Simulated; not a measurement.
Fe on the Ga site in beta Ga2O3, relaxed from two starting moments at each charge below.

These are PBE, PAW (plane waves to 420 eV) values and carry that method's errors. Cell and caveats: 160-site cell; Γ-point k-points; start: the Ga(2) site; host gap 2.00 eV; charged states image-corrected; no Hubbard U; zone-centre errors of half an eV possible; flagged in the runs: a host whose relaxation on this sampling wasn't shown to rest, a strain field that reaches the edge of the cell, zone-centre sampling.

At charge 0 the runs end with 1.0 and 5.0 μB. The state with 5.0 μB lies 0.29 eV below the one with 1.0 μB.
